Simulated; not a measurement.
Cell of (SiC)4/(AlN)4 wurtzite (10-10) superlattice on SiC +3.0% (SiC held in this type, which need not be the stable form), with its geometry taken from a PBE run:

```yaml
crystal:
  lattice:
    - [3.18469, 0.00000, 0.00000]
    - [0.00000, 5.22646, 0.00000]
    - [0.00000, 0.00000, 21.30055]
  atoms:
    - { symbol: Si, position: [0.00000, 0.99536, 0.99956] }
    - { symbol: C, position: [0.00000, 0.36109, 0.00235] }
    - { symbol: Si, position: [0.50000, 0.48606, 0.04136] }
    - { symbol: C, position: [0.50000, 0.86260, 0.03841] }
    - { symbol: Si, position: [0.50000, 0.98984, 0.12325] }
    - { symbol: C, position: [0.50000, 0.36416, 0.12564] }
    - { symbol: Si, position: [0.00000, 0.48901, 0.16592] }
    - { symbol: C, position: [0.00000, 0.86384, 0.16374] }
    - { symbol: Si, position: [0.00000, 0.98901, 0.24785] }
    - { symbol: C, position: [0.00000, 0.36384, 0.25003] }
    - { symbol: Si, position: [0.50000, 0.48984, 0.29052] }
    - { symbol: C, position: [0.50000, 0.86416, 0.28813] }
    - { symbol: Si, position: [0.50000, 0.98606, 0.37241] }
    - { symbol: C, position: [0.50000, 0.36260, 0.37536] }
    - { symbol: Si, position: [0.00000, 0.49536, 0.41421] }
    - { symbol: C, position: [0.00000, 0.86109, 0.41142] }
    - { symbol: Al, position: [0.00000, 0.00424, 0.49785] }
    - { symbol: N, position: [0.00000, 0.38758, 0.49621] }
    - { symbol: Al, position: [0.50000, 0.51457, 0.53839] }
    - { symbol: N, position: [0.50000, 0.88748, 0.54052] }
    - { symbol: Al, position: [0.50000, 0.01216, 0.62412] }
    - { symbol: N, position: [0.50000, 0.38844, 0.62273] }
    - { symbol: Al, position: [0.00000, 0.51294, 0.66417] }
    - { symbol: N, position: [0.00000, 0.88863, 0.66526] }
    - { symbol: Al, position: [0.00000, 0.01294, 0.74960] }
    - { symbol: N, position: [0.00000, 0.38863, 0.74851] }
    - { symbol: Al, position: [0.50000, 0.51216, 0.78965] }
    - { symbol: N, position: [0.50000, 0.88844, 0.79104] }
    - { symbol: Al, position: [0.50000, 0.01457, 0.87538] }
    - { symbol: N, position: [0.50000, 0.38748, 0.87325] }
    - { symbol: Al, position: [0.00000, 0.50424, 0.91592] }
    - { symbol: N, position: [0.00000, 0.88758, 0.91756] }
```

The numbers are results of HSE06 (plane waves to 420 eV, PAW), not measurements. Spin–orbit coupling is left out. Its k-point mesh 5×3×1, Fermi–Dirac width 0.01 eV. HSE06 ran on meshes of its own (5×3×1); its edges and gaps are taken over the mesh and over extra points off it, mostly where PBE has its edges.

Question: Give the plane-averaged electrostatic potential energy of an electron along the normal (the smooth PAW potential), about its mean over the cell.

Answer: 
```
z (Å) | V (eV)
    0.000 | ### -4.84
    0.296 |  -6.00
    0.444 |  -6.14
    0.740 | ## -5.53
    0.888 | #### -4.67
    1.183 | ############## -0.69
    1.479 | ########################## 4.09
    1.627 | ############################# 5.46
    1.923 | ############################ 5.13
    2.071 | ######################## 3.45
    2.367 | ############ -1.49
    2.663 | ### -4.87
    2.810 | ## -5.37
    3.106 | # -5.62
    3.254 | ## -5.50
    3.550 | #### -4.52
    3.846 | ############## -0.63
    3.994 | #################### 1.94
    4.290 | ############################# 5.50
    4.586 | ############################ 5.06
    4.733 | ######################## 3.31
    5.029 | ########### -1.65
    5.177 | ###### -3.70
    5.473 | ## -5.37
    5.769 | # -5.62
    5.917 | ## -5.50
    6.213 | #### -4.45
    6.361 | ######## -2.79
    6.656 | ##################### 2.10
    6.952 | ############################# 5.54
    7.100 | ############################## 5.80
    7.396 | ######################## 3.25
    7.544 | ################# 0.81
    7.840 | ###### -3.81
    8.136 | # -5.74
    8.284 |  -6.07
    8.579 | # -5.86
    8.727 | ## -5.35
    9.023 | ######### -2.45
    9.319 | ###################### 2.46
    9.467 | ########################### 4.45
    9.763 | ############################## 5.64
    9.911 | ############################ 4.88
   10.207 | #################### 1.88
   10.502 | ############## -0.66
   10.650 | ############ -1.36
   10.946 | ########### -1.81
   11.242 | ########### -1.72
   11.390 | ############ -1.50
   11.686 | ############### 0.02
   11.834 | ################### 1.35
   12.129 | ########################### 4.44
   12.425 | ############################## 5.61
   12.573 | ############################ 5.00
   12.869 | ##################### 2.12
   13.017 | ################# 0.65
   13.313 | ############ -1.35
   13.609 | ########## -2.04
   13.757 | ########## -2.10
   14.052 | ########### -1.64
   14.200 | ############# -1.02
   14.496 | ################### 1.35
   14.792 | ########################## 4.38
   14.940 | ############################# 5.36
   15.236 | ############################ 5.04
   15.384 | ######################### 3.80
   15.680 | ################# 0.75
   15.975 | ############ -1.33
   16.123 | ########### -1.80
   16.419 | ########## -2.10
   16.567 | ########### -1.95
   16.863 | ############# -1.06
   17.159 | ################### 1.24
   17.307 | ###################### 2.78
   17.603 | ############################# 5.35
   17.898 | ############################ 5.11
   18.046 | ######################### 3.83
   18.342 | ################# 0.75
   18.490 | ############## -0.43
   18.786 | ########### -1.62
   19.082 | ########### -1.84
   19.230 | ########### -1.77
   19.526 | ############# -1.12
   19.673 | ############### -0.24
   19.969 | ###################### 2.54
   20.265 | ############################# 5.29
   20.413 | ############################## 5.71
   20.709 | ######################### 3.71
   20.857 | ################### 1.45
   21.153 | ####### -3.31
```
